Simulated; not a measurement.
Consider As in the A7 type structure (space group R-3m, No. 166; a = 3.761 Å, c = 10.734 Å (hexagonal axes)).

Level of theory: DFT with r2SCAN+rVV10, PAW potentials and a 500 eV plane-wave cutoff, no spin-orbit coupling.

One change was made to it. Results:

| quantity | base | after |
|---|---|---|
| gap between layers | – | 2.95 Å |
| shortest interatomic distance | 2.517 Å | 2.486 Å |
| energy relative to the base (σ→0) (to 0.01 eV only: unlike meshes or grids) | 0.00 eV/atom | 0.00 eV/atom |

Which change produced these results? (Shifts are in in-plane lattice vectors a₁ and a₂ at 60° to each other.)
A. two layers a cell, second turned by 180° and shifted by [0, 0], start P6_3mc
B. one layer a cell, next layer shifted by [0, 0], start P-3m1
C. one layer a cell, next layer shifted by 2(a₁+a₂)/3, start R-3m
D. two layers a cell, second shifted by (a₁+a₂)/3, start P-3m1
E. one layer a cell, next layer shifted by (a₁+a₂)/3, start R-3m

A, two layers a cell, second turned by 180° and shifted by [0, 0], start P6_3mc. For comparison, the gap between layers in the other runs: two layers a cell, second shifted by (a₁+a₂)/3, start P-3m1 gives 4.00 Å (the wider of its two unequal gaps); one layer a cell, next layer shifted by (a₁+a₂)/3, start R-3m gives 4.03 Å; one layer a cell, next layer shifted by [0, 0], start P-3m1 gives 3.15 Å; one layer a cell, next layer shifted by 2(a₁+a₂)/3, start R-3m gives 2.30 Å (this is the A7 base structure again).

Relaxations keep the symmetry of their start, so a distortion to a lower symmetry or another phase is not found.
